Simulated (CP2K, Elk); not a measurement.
An Elk input for a self-consistent single point of YN (P1, 2 atoms in the cell) (DFT, PBE, all-electron FP-LAPW, Elk's shipped species files, default APW+lo basis):

```
tasks
  0

xctype
  20

rmtscf
  0.95

swidth
  0.00183747

maxscl
  100

scale
  6.390425364

avec
    0.0000000000    0.7071067812    0.7071067812
    0.7071067812    0.0000000000    0.7071067812
    0.7071067812    0.7071067812    0.0000000000

atoms
  2
  'Y.in'
  1
  -0.0173910000  0.0022720000  0.0106980000    0.0 0.0 0.0
  'N.in'
  1
  0.5173910000  0.4977280000  0.4893020000    0.0 0.0 0.0

ngridk
  7 7 7
```

Problem. Give the CP2K input for the same structure, mesh, smearing and functional.

Solution. This is the input that was run; spellings and numerical settings could be chosen otherwise.

```
&GLOBAL
  PROJECT calc
  RUN_TYPE ENERGY_FORCE
  PRINT_LEVEL LOW
&END GLOBAL
&FORCE_EVAL
  METHOD Quickstep
  STRESS_TENSOR ANALYTICAL
  &DFT
    BASIS_SET_FILE_NAME BASIS_MOLOPT
    POTENTIAL_FILE_NAME GTH_POTENTIALS
    &QS
      METHOD GPW
      EPS_DEFAULT 1E-10
    &END QS
    &MGRID
      CUTOFF 500
      REL_CUTOFF 60
      NGRIDS 5
    &END MGRID
    &SCF
      SCF_GUESS ATOMIC
      EPS_SCF 1E-7
      MAX_SCF 100
      ADDED_MOS 4
      &DIAGONALIZATION
        ALGORITHM STANDARD
      &END DIAGONALIZATION
      &MIXING
        METHOD BROYDEN_MIXING
        ALPHA 0.3
        NBUFFER 10
        BETA 1.5
      &END MIXING
      &SMEAR ON
        METHOD FERMI_DIRAC
        ELECTRONIC_TEMPERATURE [K] 580.23
      &END SMEAR
    &END SCF
    &KPOINTS
      SCHEME MONKHORST-PACK 7 7 7
    &END KPOINTS
    &XC
      &XC_FUNCTIONAL PBE
      &END XC_FUNCTIONAL
    &END XC
    &PRINT
      &MO
        EIGENVALUES T
        OCCUPATION_NUMBERS T
        NDIGITS 8
        FILENAME mo
        &EACH
          QS_SCF 0
        &END EACH
        ADD_LAST NUMERIC
      &END MO
      &MULLIKEN OFF
      &END MULLIKEN
    &END PRINT
  &END DFT
  &SUBSYS
    &CELL
      A 3.38166700 0.00000000 0.00000000
      B 1.69083400 2.92861000 0.00000000
      C 1.69083400 0.97620300 2.76112000
      PERIODIC XYZ
    &END CELL
    &COORD
      Y       -0.03688045     0.01709722     0.02953846
      N        3.41854795     1.93530928     1.35102154
    &END COORD
    &KIND Y
      BASIS_SET DZVP-MOLOPT-SR-GTH-q11
      POTENTIAL GTH-PBE-q11
    &END KIND
    &KIND N
      BASIS_SET DZVP-MOLOPT-SR-GTH-q5
      POTENTIAL GTH-PBE-q5
    &END KIND
  &END SUBSYS
  &PRINT
    &FORCES ON
    &END FORCES
    &STRESS_TENSOR ON
    &END STRESS_TENSOR
  &END PRINT
&END FORCE_EVAL
```

Basis, cutoffs, solver keys and any potentials are the target program's own. This input uses DFT PBE, GPW, DZVP-MOLOPT-SR-GTH basis, GTH-PBE potentials (GTH_POTENTIALS).

The starting cell has typed, rounded lattice constants, without a prior relaxation at this level. Its atoms were displaced at random from the sites of space group no. 225. For this run, on top of that: lattice scaled by 0.98.
